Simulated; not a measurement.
DFT, PBE, plane waves, the program's default PAW files: WSe2 (from the phase in space group 187, mp-1023936), 3 atoms, spin-polarised from a ferromagnetic start (2 μB on W), ending non-magnetic. Basis and mesh were picked for this test and aren't claimed converged.

```
Item                                                                Result
---------------------------------------  ---------------------------------
cell                                     3.32, 3.32, 16.66 Å; 90, 90, 120°
task                                                          single point
k mesh                                                             12×12×1
hamiltonian.xc                                                         pbe
kind of files                                                          paw
scf.occupations.method                                         fermi_dirac
scf.occupations.width                                              0.05 eV
output.forces                                                         true
magnetization.spin_polarized                                          true
binding of workers (--pin)                                             off
k-point pools (--kpoint-pools)                                           1
memory maximum (--max-ram)                                            8GiB
accuracy                                                  medium (default)
basis.precision                                             auto (default)
basis.xc_grid                                                  2 (default)
scf.eigensolver.kind                                        auto (default)
scf.mixing.algorithm                                        auto (default)
scf.mixing.preconditioner                                   auto (default)
scf.convergence.dr2_threshold                              1e-07 (default)
scf.lower_state_search                                     light (default)
k-points after symmetry (for each spin)                                 19
bands at the start                                                      29
electrons                                                               46
plane waves at Γ                                                      3163
cutoff (eV)                                                            420
FFT grid                                                         24×24×120
symmetry operations                                                     12
```

One run each. The counts of a restarted run leave out the earlier run.

All on 4 threads. Base settings, kept where nothing else is said: earlier_run = none (default) (scf.initial_density.chi_scale, scf.initial_density.normalization, checkpoint.read, checkpoint.density_extrapolation, kpoints.initial_grid not set). The settings tried:
- the base settings
- checkpoint.read = first.ck, earlier_run = first_atom_moved_ang=0 orbitals_saved=false kpoints.mp_grid.grid=6×6×1
- checkpoint.read = first.ck, earlier_run = first_atom_moved_ang=0.3 orbitals_saved=false
- checkpoint.read = first.ck, earlier_run = first_atom_moved_ang=0.03 orbitals_saved=false
- scf.initial_density.chi_scale = 0.1
- checkpoint.read = first.ck, earlier_run = first_atom_moved_ang=0 orbitals_saved=false hamiltonian.xc=lda
- checkpoint.read = first.ck, earlier_run = first_atom_moved_ang=0 orbitals_saved=true scf.convergence.dr2_threshold=0.001
- checkpoint.read = first.ck, earlier_run = first_atom_moved_ang=0.1 orbitals_saved=false, checkpoint.density_extrapolation = none
- checkpoint.read = first.ck, earlier_run = first_atom_moved_ang=0 orbitals_saved=false scf.convergence.dr2_threshold=0.001
- checkpoint.read = first.ck, earlier_run = first_atom_moved_ang=0.03 orbitals_saved=true, checkpoint.density_extrapolation = none
- scf.initial_density.chi_scale = 0, scf.initial_density.normalization = cell
- kpoints.initial_grid = auto
- checkpoint.read = first.ck, earlier_run = first_atom_moved_ang=0.1 orbitals_saved=false, checkpoint.density_extrapolation = follow_atoms
- checkpoint.read = first.ck, earlier_run = first_atom_moved_ang=0.1 orbitals_saved=false

Problem. Name the extremes by SCF iterations (all cycles of the run, searches included): fewest, most, and any that don't converge.

Solution. Fewest SCF iterations (all cycles of the run, searches included), with those close behind: checkpoint.read = first.ck, earlier_run = first_atom_moved_ang=0 orbitals_saved=false scf.convergence.dr2_threshold=0.001 (2); checkpoint.read = first.ck, earlier_run = first_atom_moved_ang=0 orbitals_saved=true scf.convergence.dr2_threshold=0.001 (2); checkpoint.read = first.ck, earlier_run = first_atom_moved_ang=0 orbitals_saved=false kpoints.mp_grid.grid=6×6×1 (4); checkpoint.read = first.ck, earlier_run = first_atom_moved_ang=0.03 orbitals_saved=false (5). Most among those that reach the base run's result: kpoints.initial_grid = auto (20). All converged.

```csv
setting,"SCF iterations (all cycles of the run, searches included)",applications of H to a band,end
"checkpoint.read = first.ck, earlier_run = first_atom_moved_ang=0 orbitals_saved=false scf.convergence.dr2_threshold=0.001",2,13393,converged
"checkpoint.read = first.ck, earlier_run = first_atom_moved_ang=0 orbitals_saved=true scf.convergence.dr2_threshold=0.001",2,10442,converged
"checkpoint.read = first.ck, earlier_run = first_atom_moved_ang=0 orbitals_saved=false kpoints.mp_grid.grid=6×6×1",4,61635,converged
"checkpoint.read = first.ck, earlier_run = first_atom_moved_ang=0.03 orbitals_saved=false",5,62481,converged
"checkpoint.read = first.ck, earlier_run = first_atom_moved_ang=0.1 orbitals_saved=false",6,17937,converged
"checkpoint.read = first.ck, earlier_run = first_atom_moved_ang=0 orbitals_saved=false hamiltonian.xc=lda",6,18331,converged
"checkpoint.read = first.ck, earlier_run = first_atom_moved_ang=0.3 orbitals_saved=false",7,18420,converged
"checkpoint.read = first.ck, earlier_run = first_atom_moved_ang=0.03 orbitals_saved=true, checkpoint.density_extrapolation = none",9,27232,converged
the base settings,10,26444,converged
scf.initial_density.chi_scale = 0.1,10,26467,converged
"scf.initial_density.chi_scale = 0, scf.initial_density.normalization = cell",10,26467,converged
"checkpoint.read = first.ck, earlier_run = first_atom_moved_ang=0.1 orbitals_saved=false, checkpoint.density_extrapolation = none",10,35309,converged
"checkpoint.read = first.ck, earlier_run = first_atom_moved_ang=0.1 orbitals_saved=false, checkpoint.density_extrapolation = follow_atoms",10,29623,converged
kpoints.initial_grid = auto,20,36048,converged
```

Keys are those of the program.
